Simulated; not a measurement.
LaAs: pressure series

The parent structure is LaAs in the rock salt structure (space group Fm-3m, No. 225; a model cell).

```
CELL_PARAMETERS angstrom
      0.00000     3.09714     3.09714
      3.09714     0.00000     3.09714
      3.09714     3.09714     0.00000
ATOMIC_POSITIONS crystal
  As 0.00000 0.00000 0.00000
  La 0.50000 0.50000 0.50000
```

Cell and atoms are relaxed at each pressure.

Method: DFT with PBE, PAW potentials and a 420 eV plane-wave cutoff, no spin-orbit coupling.

```csv
P (GPa),V (Å³/atom)
-2.02,30.711
-1.02,30.193
1.80,28.939
4.21,28.049
9.00,26.601
18.00,24.589
30.00,22.696
45.00,20.991
60.00,19.687
```

A third-order Birch–Murnaghan fit to these points gives V₀ = 29.70 Å³/atom, B₀ = 67 GPa and B₀′ = 3.8. At pressure 60 GPa the volume is 66.3 % of V₀.

Load acts through the strain it causes; cell and atoms are relaxed under it. Stability against distortions was not tested. Competing high-pressure phases were not computed. All final runs are without spin polarisation.
